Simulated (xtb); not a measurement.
xtb 6.7.1, GFN2-xTB: Nb(NtBu)(OiPr)(Me)2 (CC(C)[O][Nb]([CH3])([CH3])=[N]C(C)(C)C), 34 atoms. The geometry is a generated start, not checked to be a minimum at this level.

```json
{
  "method": "GFN2-xTB",
  "--acc": "1 (default)",
  "--etemp (K)": "300 (default)",
  "detailed input (--input)": "none: ANC optimiser, Lindh (1995) Hessian, microcycle=20, maxdispl=1.0, hlow=0.01 (default)",
  "basis_functions": "76",
  "valence_electrons": "74"
}
```

Charge 0 and multiplicity 1 are set for this test and not shown to be the ground state.

The structure is relaxed from this start with --opt LEVEL for the levels crude, sloppy, loose, lax, normal, tight, vtight, extreme, once each. Up to the end of the extreme run atoms move by at most 1.8 Å along an axis.

Choose the cheapest level whose final energy lies within 1 meV of that of extreme.

tight: 94 cycles against 122, ending 0.28 meV above.

| level | cycles | energy above the extreme run (meV) | gradient norm (eV/Å) |
|---|---|---|---|
| crude | 1 | 42 | 0.12 |
| sloppy | 1 | 42 | 0.12 |
| loose | 1 | 42 | 0.12 |
| lax | 1 | 42 | 0.12 |
| normal | 68 | 2.8 | 0.018 |
| tight | 94 | 0.28 | 0.0069 |
| vtight | 122 | under 0.01 | 0.0013 |
| extreme | 122 | — | 0.0013 |
